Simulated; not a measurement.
Input and output of a self-consistent single point for a (100) slab of N2 (cut from a parent of space group no. 136; 8 atoms in the cell) (unnamed code).

Method: PBEsol, default PAW files made with PBE (plane waves; the unnamed code).

```
N
1.0
    4.10448     0.00000     0.00000
    0.00000     5.37264     0.00000
    0.00000     0.00000    20.94249
N
8
Cartesian
  3.71160   0.00000   9.05220
  0.39288   0.00000   9.83799
  1.65936   2.68632   7.78581
  2.44512   2.68632   7.00001
  3.71160   0.00000  13.15668
  0.39288   0.00000  13.94248
  1.65936   2.68632  11.89018
  2.44512   2.68632  11.10451
```

Reference input (self-consistent single point, DFT, PBEsol, plane waves, default PAW files made with PBE): basis.ecutwfc = 30.9 Ry; kpoints.mp_grid.grid = 6 4 1; hamiltonian.xc = pbesol; hamiltonian.pseudopotentials = {kind: paw} (the program's default PAW files); scf.occupations.method = fermi_dirac; scf.occupations.width = 0.0037 Ry. This run's input differs from it in these lines:

Unnamed-code input:
```diff
@@ -15,3 +15,3 @@
 basis:
-  ecutwfc: 30.9 Ry
+  ecutwfc: 26.1 Ry
 kpoints:
```

Output (repeated stretches shortened):

```
SCF iter   1: F=—  HF=-3027.367158 eV  |F-HF|=—  |Δ(HF+E_count)|=         —  Δρ=5.09e-3  dr2=9.61e-2  ethr=1.77e-3  ⟨swp⟩=5.1  Hψ=1482  notcnv=0
all-band conjugate gradients solve this SCF's bands
preconditioner: auto → Resta (q_TF=auto, 1.815 Å⁻¹)
SCF iter   2: F=—  HF=-3027.370020 eV  |F-HF|=—  |Δ(HF+E_count)|=   2.86e-3  Δρ=1.44e-3  dr2=7.36e-3  ethr=2.40e-4  ⟨swp⟩=2.5  Hψ=674  notcnv=0  defer=42
   [... lines left out ...]
SCF iter   5: F=—  HF=-3027.381427 eV  |F-HF|=—  |Δ(HF+E_count)|=   3.40e-4  Δρ=5.90e-5  dr2=1.06e-5  ethr=2.02e-6  ⟨swp⟩=2.0  Hψ=510  notcnv=0  defer=42
SCF iter   6: F=—  HF=-3027.381388 eV  |F-HF|=—  |Δ(HF+E_count)|=   3.86e-5  Δρ=2.75e-5  dr2=3.54e-6  ethr=2.64e-8  ⟨swp⟩=2.8  Hψ=540  notcnv=0  defer=42
SCF iter   7: F=—  HF=-3027.381388 eV  |F-HF|=—  |Δ(HF+E_count)|=   1.04e-7  Δρ=1.04e-5  dr2=3.85e-7  ethr=8.84e-9  ⟨swp⟩=2.0  Hψ=529  notcnv=0  defer=42
SCF iter   8: F=-3027.381389 eV  HF=-3027.381389 eV  |F-HF|=5.76e-8  |Δ(HF+E_count)|=   4.80e-7  Δρ=2.57e-6  dr2=1.27e-8  ethr=2.50e-10  ⟨swp⟩=8.8  Hψ=1477  notcnv=0
SCF 1 converged in 8 iterations: F = -3027.381389 eV  dr2 = 1.27e-8
Free energy (F): -3027.381389 eV
Internal energy: -3027.381389 eV  (E = F + TS)
E sigma→0 (E₀):  -3027.381389 eV
Fermi energy:    -4.696217 eV
--- Forces (eV/Å), atoms counted from 1 ---
  atom   1  N      1.14690797    -0.00000000     1.13645236
  atom   2  N     -1.14570979     0.00000000    -1.14614450
  atom   3  N      1.13868722    -0.00000000    -1.15085205
  atom   4  N     -1.13991549     0.00000000     1.12001388
  atom   5  N      1.13868722    -0.00000000     1.15085205
  atom   6  N     -1.13991549     0.00000000    -1.12001388
  atom   7  N      1.14690797    -0.00000000    -1.13645236
  atom   8  N     -1.14570979     0.00000000     1.14614450
--- Stress (GPa, compression-positive) ---
       -1.150006       0.000000       0.000000
        0.000000       0.083606       0.000000
        0.000000       0.000000      -1.173443
  P = ⅓ Tr σ = -0.7466 GPa (-7.466 kbar)
  The stress holds the Pulay correction. Without it, at fixed plane waves, as pw.x and ABINIT print it: P = -1.9080 GPa
```

The run converged in 8 iterations. Against the reference run the free energy goes up by 49.3 meV/atom, the largest force goes from 1.589 to 1.621 eV/Å and the gap on the mesh moves little (7.107 to 7.108 eV).

The starting cell comes from a database of computed structures (which also holds hypothetical and non-ambient phases and stackings), without a prior relaxation at this level. The slab is cut from that crystal, and its faces are unrelaxed. Its lattice was rescaled by up to half a per cent. Spin polarisation is off, which suits closed-shell N2 molecules; the cut leaves them all whole. Forces in this geometry exceed 1 eV/Å. The cutoff lies below the one recommended for these files.
